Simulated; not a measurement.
## TlBiS2: response to strain

Start from TlBiS$_{2}$ (space group R-3m, No. 166).

```yaml
crystal:
  lattice:
    - [2.07859, 1.20008, 7.44473]
    - [-2.07859, 1.20008, 7.44473]
    - [0.00000, -2.40015, 7.44473]
  atoms:
    - { symbol: Tl, position: [0.50000, 0.50000, 0.50000] }
    - { symbol: Bi, position: [0.00000, 0.00000, 0.00000] }
    - { symbol: S, position: [0.26316, 0.26316, 0.26316] }
    - { symbol: S, position: [0.73684, 0.73684, 0.73684] }
```

Cartesian axes are those of the cell as printed.

Strains are applied to the cell and any free atomic positions relax.

Level of theory: PBE/PAW, no spin-orbit coupling.

Notes on the quantities. energy relative to the base: free energy F.

| variant | energy relative to the base | volume per atom | electron mass |
|---|---|---|---|
| base | 0 meV/atom | 27.86 Å³ | 0.21 mₑ along c, 0.15 mₑ across (at Γ) |
| uniaxial strain ε_xx = +0.60 % | +0.2 meV/atom | 28.02 Å³ | 0.22 mₑ along z, 0.15 mₑ across (at Γ) |
| uniaxial strain ε_xx = +1.20 % | +0.9 meV/atom | 28.19 Å³ | 0.15 mₑ along x, 0.16 mₑ along y, 0.23 mₑ along z (at Γ) |
| uniaxial strain ε_xx = +1.80 % | +2.1 meV/atom | 28.36 Å³ | 0.15 mₑ along x, 0.16 mₑ along y, 0.24 mₑ along z (at Γ) |
| uniaxial strain ε_xx = +2.40 % | +3.7 meV/atom | 28.52 Å³ | 0.15 mₑ along x, 0.16 mₑ along y, 0.24 mₑ along z (at Γ) |
| uniaxial strain ε_xx = +3.00 % | +5.7 meV/atom | 28.69 Å³ | 0.14 mₑ along x, 0.17 mₑ along y, 0.25 mₑ along z (at Γ) |

With Bi and Tl present, leaving out spin-orbit coupling can change the band edges. The levels and masses belong to the bands next to the band gap. Effective masses come from finite differences of ±0.01 Å⁻¹. No phonon test of stability was made.
